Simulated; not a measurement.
The reference is Na in the bcc (W type) structure (space group Im-3m, No. 229; a = 4.197 Å).

The other end (x = 1) is K in the bcc (W type) structure (space group Im-3m, No. 229): 73.74 Å³/atom, gap zero.

Level of theory: PBE (plane waves to 420 eV, PAW, spin-orbit coupling left out), earlier PAW set.

Before the change:

| Item | Result |
|---|---|
| Volume per atom | 36.96 Å³ |
| Band gap | zero |

Perturbation: K replaces 25.0 % of the Na, ordered in a cell of 4 atoms (starting symmetry Immm) and fully relaxed.

Tabulated Pauling electronegativity and covalent radius: Na 0.93, 1.66 Å; K 0.82, 2.03 Å.

Starting cell:

```
KNa3
1.0
    0.00000     0.00000    -4.51943
   -4.51943     4.51943     0.00000
    6.77914     2.25971     2.25971
Na K
3 1
Direct
  0.00000   0.00000   0.00000
  0.50000   0.50000   0.00000
  0.25000   0.75000   0.50000
  0.75000   0.25000   0.50000
```

Q: Estimate the effect on the mixing energy, volume per atom and band gap.

A: The mixing energy is +0.02 eV/atom (to 0.01 eV only: unlike meshes or grids); the volume per atom goes up by 8.23 Å³, from 36.96 Å³ to 45.19 Å³; the band gap remains zero.

These are small ordered cells, not random alloys; other orderings at the same x differ. Whether these cells are dynamically stable was not tested.

The program is a first-principles code.
